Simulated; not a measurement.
A bare Cu wire along [100], 9 atoms a period, relaxed period 2.488 Å, atoms relaxed at each strain.

```csv
strain,energy (meV a period),axial force (nN)
-0.015,+17.1,-1.56
+0.015,+12.4,+0.94
```

Computed with PBE (plane waves to 420 eV, PAW). Mesh 1×1×18. No spin polarisation. One-dimensional cell, images about 11 Å apart. An idealised model, cut from the fcc lattice along [100]. On relaxing it collapsed along the axis, to a period far below the cubic lattice constant of fcc Cu, and widened across it. It is thus no longer an fcc wire, and its stiffness is that of the collapsed form, not of fcc Cu along [100]. Symmetry and one short period hold its shape; lower forms weren't sought. Buckling under compression is shut out by symmetry and the short period. Energies are free energies at a Fermi–Dirac width of 0.05 eV, from the unstrained cell.

Largest distance between nuclei across the axis 5.9 Å.

Q: Work out the axial stiffness dF/dε in two ways, and what it means for a modulus.

A: From the forces: (+0.94 − (-1.56))/0.030 = 83.3 nN. From the energies: (E₊ + E₋)/(ε² c) = 0.0295 eV/(0.015² × 2.488 Å) = 52.70 eV/Å = 84.4 nN. The two agree to within 2 %. A modulus needs an area, which is a convention at this size: a disc as wide as the nuclei (5.9 Å) gives 305 GPa, one 2.5 Å wider 150 GPa.
